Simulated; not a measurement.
# SiO2: pressure series

Base system: SiO₂ (β-quartz, space group P6_222, No. 180; a = 5.105 Å, c = 5.585 Å).

Cell and atoms are relaxed at each pressure with the symmetry of β-quartz kept. This is the high-temperature form; at low temperature quartz distorts to the less symmetric α-quartz, so these volumes are not those of α-quartz.

Levels (PAW): PBE (420 eV, spin-orbit coupling left out); r2SCAN (500 eV, no spin-orbit coupling).

The base cell above is that of PBE; each level relaxes its own structures.

```csv
case,"volume per atom, PBE","volume per atom, r2SCAN"
pressure −2 GPa,14.22 Å³,13.84 Å³
pressure −1 GPa,14.12 Å³,13.74 Å³
pressure 0.9 GPa,13.92 Å³,13.56 Å³
pressure 2.1 GPa,13.79 Å³,13.45 Å³
pressure 4.5 GPa,13.56 Å³,13.24 Å³
pressure 9 GPa,13.15 Å³,12.87 Å³
pressure 15 GPa,12.65 Å³,12.41 Å³
pressure 22.5 GPa,12.05 Å³,11.86 Å³
pressure 30 GPa,11.41 Å³,11.27 Å³
```

PBE lies above r2SCAN in every row, and the gap is much smaller at the highest pressure than at the lowest. They put the cases in the same order.

Load acts through the strain it causes; cell and atoms are relaxed under it. Whether these cells are dynamically stable was not tested. Competing high-pressure phases were not computed.
